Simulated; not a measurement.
Worked example: relaxation of cell and atoms of CoF₂ (P4_2/mnm, 6 atoms in the cell).

Computed with LDA (PW92), default PAW files made with PBE (plane waves).

The change in words: atoms on their sites; basis.ecutwfc: 30.9 Ry → 21.7 Ry; relax: default → cell and atoms. Reference geometry:
```xyz
6
Lattice="4.6203 0.0000 0.0000 0.0000 4.6203 0.0000 0.0000 0.0000 3.1832" Properties=species:S:1:pos:R:3 pbc="T T T"
Co     0.0000     0.0000     0.0500
Co     2.3102     2.3102     1.5916
F      1.4061     1.4061     0.0000
F      3.2142     3.2142     0.0000
F      0.9040     3.7163     1.5916
F      3.7163     0.9040     1.5916
```
Moments meant for the start (each program seeds them in its own way; μB, in the order of the atoms Co Co F F F F): 3.0 3.0 0.0 0.0 0.0 0.0.

Reference input (self-consistent single point, DFT, LDA (PW92), plane waves, default PAW files made with PBE): basis.ecutwfc = 30.9 Ry; kpoints.mp_grid.grid = 3 3 5; hamiltonian.xc = lda; hamiltonian.pseudopotentials = {kind: paw} (the program's default PAW files); magnetization.spin_polarized = true; scf.occupations.method = fermi_dirac; scf.occupations.width = 0.0007 Ry. This run's input differs from it in these lines:

Input:
```diff
@@ -6,3 +6,3 @@
   atoms:
-    - { symbol: Co, position: [0.000000, 0.000000, 0.015708], spin: 3.0 }
+    - { symbol: Co, position: [0.000000, 0.000000, 0.000000], spin: 3.0 }
     - { symbol: Co, position: [0.500000, 0.500000, 0.500000], spin: 3.0 }
@@ -13,3 +13,3 @@
 basis:
-  ecutwfc: 30.9 Ry
+  ecutwfc: 21.7 Ry
 kpoints:
@@ -27,2 +27,4 @@
     width: 0.0007 Ry
+relax:
+  cell: {}
 output:
```

The program printed (abridged):

```
   [... SCF lines of the steps left out ...]
relax step   1: F+E_penalty+E_count = -13293.85942973 eV  Δ(F+E_penalty+E_count) = +0.000e0 eV  max|allowed force component| = 1.973e-2 eV/Å  Δτ_max = 0.0000 Å  P = -8.833 GPa  Ω = 67.952 Å³  (13 SCF iters, dr2 threshold 1.00e-7 eV, accepted)
relax step   2: F+E_penalty+E_count = -13294.91373054 eV  Δ(F+E_penalty+E_count) = -1.054e0 eV  max|allowed force component| = 2.415e-2 eV/Å  Δτ_max = 0.0050 Å  P = +8.513 GPa  Ω = 65.701 Å³  energy of the carried Pulay correction = +1.050e0 eV  (9 [...]
   [... lines left out ...]
relax step 120: F+E_penalty+E_count = -13293.89705119 eV  Δ(F+E_penalty+E_count) = +1.245e-3 eV  max|allowed force component| = 6.653e-5 eV/Å  Δτ_max = 0.0005 Å  P = +0.011 GPa  Ω = 63.145 Å³  energy of the carried Pulay correction = -1.261e-3 eV  [...]
relax step 121: F+E_penalty+E_count = -13293.91223920 eV  Δ(F+E_penalty+E_count) = -1.519e-2 eV  max|allowed force component| = 1.823e-3 eV/Å  Δτ_max = 0.0000 Å  P = -0.003 GPa  Ω = 63.145 Å³  stress off target by 5.95e-2 GPa  SCF on the basis [...]
basis re-selected at this cell: Δ(F+E_penalty+E_count) = -1.519e-2 eV, ΔP = -0.015 GPa vs the last step
   [... lines left out ...]
Absolute magnetization: 6.0356 μB (∫|ρ↑−ρ↓|, with the PAW one-centre terms)
Free energy (F): -13293.912239 eV
Fermi energy:    8.584182 eV
Error: variable-cell relaxation did not converge after 121 `relax_step` rows, as none of its last 55 fresh-basis SCF(s) at a relaxed cell met both thresholds with a finite energy. The last misses `relax.cell.stress_tol`: largest allowed force component 1.82e-3 eV/Å (`relax.f_tol` 1.00e-2 eV/Å), stress off the target on the free part of the cell 5.95e-2 GPa (`relax.cell.stress_tol` 5.00e-2 GPa), F+E_penalty+E_count -13293.91223920 eV. The closest is row 34, whose structure comes with this error. Larger ratio of force or stress to its threshold at each such SCF whose figures are numbers: 179.616, 106.932, 42.327, 31.663, 29.207, 16.257, 10.963, 7.078, 1.579, 1.667, 1.909, 1.035, [...]
   [... lines left out ...]
to start a new deck from the relaxed geometry:
  cell:  # Å, volume = 63.1458 Å³
    - [4.5336828686017245, 7.393624015984773e-34, 0.0]
    - [6.8484720148061725e-34, 4.5336828686017245, 0.0]
    - [0.0, 0.0, 3.072146125504432]
  atoms:
    - { symbol: Co, position: [6.440940631197083e-20, 5.2554164542971616e-21, 0.0] }
    - { symbol: Co, position: [0.5, 0.5, 0.49999999999999994] }
    - { symbol: F, position: [0.30137636140830004, 0.30137636140830004, 0.0] }
    - { symbol: F, position: [0.6986236385916998, 0.6986236385916998, 0.0] }
    - { symbol: F, position: [0.19862363859169993, 0.8013763614083003, 0.49999999999999994] }
    - { symbol: F, position: [0.8013763614083003, 0.19862363859169993, 0.49999999999999994] }
```

The relaxation ended unconverged, so the cell printed last is not a relaxed geometry, though the log calls it one. Both Co moments were started parallel (ferromagnetic order), whereas CoF₂ is an antiferromagnet at low temperature. 

The starting cell comes from a database of computed structures (which also holds hypothetical and non-ambient phases and stackings), without a prior relaxation at this level. Its lattice was rescaled by up to half a per cent. The cutoff lies below the one recommended for these files.

Cost on one core of a shared machine: roughly 4 min.
